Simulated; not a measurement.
Consider this model of amorphous Ti20O38.

```xyz
58
Lattice="8.9357 0.0000 0.0000 0.0000 8.9357 0.0000 0.0000 0.0000 8.9357" Properties=species:S:1:pos:R:3 pbc="T T T"
Ti     7.9175     4.0706     5.5364
Ti     0.7358     6.1698     3.4516
Ti     3.8950     1.6348     4.6257
Ti     3.4086     2.3863     1.3629
Ti     1.6680     5.3109     0.0822
Ti     8.2047     7.0164     0.7776
Ti     4.8857     5.7730     0.2035
Ti     5.6131     0.3044     0.1234
Ti     0.4492     7.5089     6.3735
Ti     2.4606     8.5251     2.0105
Ti     8.8667     1.2943     1.1981
Ti     3.1347     8.0541     7.3661
Ti     5.9692     5.9124     3.7070
Ti     7.7439     8.2774     4.2087
Ti     1.3634     2.3090     7.0646
Ti     5.2049     3.2837     7.8346
Ti     3.4042     5.0023     3.0814
Ti     3.0102     4.8450     5.8724
Ti     6.5264     2.3429     2.8842
Ti     5.8816     0.0269     6.0550
O      5.9370     7.5384     4.6981
O      0.1749     2.6323     5.7687
O      4.3372     4.8757     7.3874
O      7.7038     6.7477     2.9329
O      5.9102     1.3944     7.6375
O      5.3394     1.5514     1.6054
O      3.9331     0.2480     5.9919
O      7.7250     0.8726     3.2220
O      4.0600     3.1059     3.1497
O      3.5512     2.3934     8.4822
O      2.7442     4.2591     1.2826
O      5.5074     3.9927     0.4899
O      2.4600     6.7623     2.7436
O      7.8234     2.7604     1.7164
O      0.6495     8.3690     1.4834
O      1.7412     1.6549     1.7626
O      0.4210     5.6047     1.5198
O      8.5446     5.8132     5.4707
O      5.7550     1.5326     4.7223
O      3.2814     0.4646     3.3880
O      0.3042     6.6813     8.1647
O      1.7619     4.8339     4.2520
O      2.4313     6.6964     6.3111
O      6.7373     3.8493     6.7955
O      0.6969     7.8378     4.4207
O      3.0136     2.8329     5.8057
O      3.6057     8.9113     0.6272
O      6.8661     4.0882     3.9269
O      3.0334     6.5627     8.8955
O      4.4474     5.3003     4.7492
O      0.2677     1.9157     8.4798
O      5.1063     7.8723     7.7459
O      6.6265     6.3458     0.2287
O      1.5934     4.1842     7.5452
O      7.7998     8.5214     6.2375
O      7.3458     8.8661     0.6174
O      1.6033     0.1455     7.0762
O      4.9277     6.0156     2.1697
```

Level of theory: PBE, scalar-relativistic without spin-orbit coupling (plane waves to 420 eV, PAW). The usual formal charges leave 4 electrons over, so the level spacing at the Fermi energy parts defect or band states and needn't be the band gap.

It comes from a melt-quench run on a machine-learned potential (CHGNet), relaxed afterwards by DFT. O atoms were pushed apart under 1.9 Å during the dynamics, to hinder bonds among them. The hot cell started wider than the set density and was brought back towards it in steps. It is the lowest in DFT energy of 2 quenches. It is a model cell: composition and starting density were chosen by hand, and all elements were melted together. No dispersion term was used. A short ab initio anneal came between quench and relaxation. Its density started from a set value of 3.64 and ended at 3.64 g/cm³. The quench (nominally 240 K/ps over its main leg) was far faster than any real one, so the model tends to hold more defects than a real film. Values belong to this one cell and scatter from quench to quench. The volume was held where the preparation left it, at a PBE pressure of -1.5 GPa (tension). Stress components on the final sampling reach 1.9 GPa. On a 2×2×2 Γ-centred mesh force components of up to 0.30 eV/Å stay, since the relaxation ran on the zone centre alone.

Bonds are counted up to Ti-Ti 3.12 Å, Ti-O 2.66 Å, O-O 1.58 Å. Two cations that share two anions don't count as bonded, nor two that share one unless they lie closer than Ti-Ti 3.04 Å.

Give the coordination numbers, mean bond lengths and angles.


```
Property                                                          Result
---------------------------------  -------------------------------------
Mean coordination of Ti by anions   5.55 (1 with 4, 7 with 5, 12 with 6)
Mean coordination of O              2.92 (7 with 2, 27 with 3, 4 with 4)
Mean Ti-O bond                     2.001 Å (spread 0.166 Å, 111 counted)
Bond angle at Ti                               mean 104.8°, spread 28.0°
Bond angle at O                                mean 116.7°, spread 21.7°
```

List the pairs of like atoms that count as bonded by the rules above.

There are none by these rules.
